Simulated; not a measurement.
# Effect of pressure −1 GPa on TiSi2

The parent structure is TiSi₂ (space group Cmcm, No. 63; a = 3.515 Å, b = 13.348 Å, c = 3.557 Å).

It is then changed as follows: a negative pressure, −1 GPa.

The values are results of an electronic-structure code, PBEsol, PAW, cutoff 420 eV, scalar-relativistic without spin-orbit coupling, not measurements. Settings: 14×14×13 k-points, 0.05 eV Fermi–Dirac smearing.

| quantity | base | changed | shift |
|---|---|---|---|
| volume per atom | 13.91 Å³ | 14.01 Å³ | +0.10 Å³ |
| shortest interatomic distance | 2.394 Å | 2.397 Å | +0.0024 Å |
| enthalpy H = E + PV relative to the base's energy | – | -0.09 eV/atom | – |
| band gap | zero | zero | – |

Final structure:

```yaml
crystal:
  lattice:
    - [1.76109, -6.69831, 0.00000]
    - [1.76109, 6.69831, 0.00000]
    - [0.00000, 0.00000, 3.56318]
  atoms:
    - { symbol: Si, position: [0.94017, 0.05983, 0.75000] }
    - { symbol: Si, position: [0.05983, 0.94017, 0.25000] }
    - { symbol: Si, position: [0.25040, 0.74960, 0.75000] }
    - { symbol: Si, position: [0.74960, 0.25040, 0.25000] }
    - { symbol: Ti, position: [0.60264, 0.39736, 0.75000] }
    - { symbol: Ti, position: [0.39736, 0.60264, 0.25000] }
```

Load acts through the strain it causes; cell and atoms are relaxed under it. No phonon test of stability was made. All final runs are without spin polarisation.
